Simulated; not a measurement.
Start of a relaxation of zinc blende ZnSe, (001) cell, strained to InP (held in plane at the lattice of InP):

```
CELL_PARAMETERS angstrom
      4.21475     0.00000     0.00000
      0.00000     4.21475     0.00000
      0.00000     0.00000     5.58202
ATOMIC_POSITIONS crystal
  Zn 0.00000 0.00000 0.00000
  Se 0.50000 0.00000 0.25000
  Zn 0.50000 0.50000 0.50000
  Se 0.00000 0.50000 0.75000
```

These are PBE (plane waves to 420 eV, PAW) values and carry that method's errors. Scalar-relativistic, without spin–orbit coupling. Its k-point mesh 7×7×6, Fermi–Dirac width 0.01 eV.

Held fixed: cell quantities a, b, angles; free forces relaxed under 0.01 eV/Å.

**Question.** What does it relax into, and how much energy is released?

**Answer.** The energy falls by 0.008 eV, and the end has space group I-4m2, which the start had and the run cannot lower.

```
CELL_PARAMETERS angstrom
      4.21475     0.00000     0.00000
      0.00000     4.21475     0.00000
      0.00000     0.00000     5.46650
ATOMIC_POSITIONS crystal
  Zn 0.00000 0.00000 0.00000
  Se 0.50000 0.00000 0.25000
  Zn 0.50000 0.50000 0.50000
  Se 0.00000 0.50000 0.75000
```
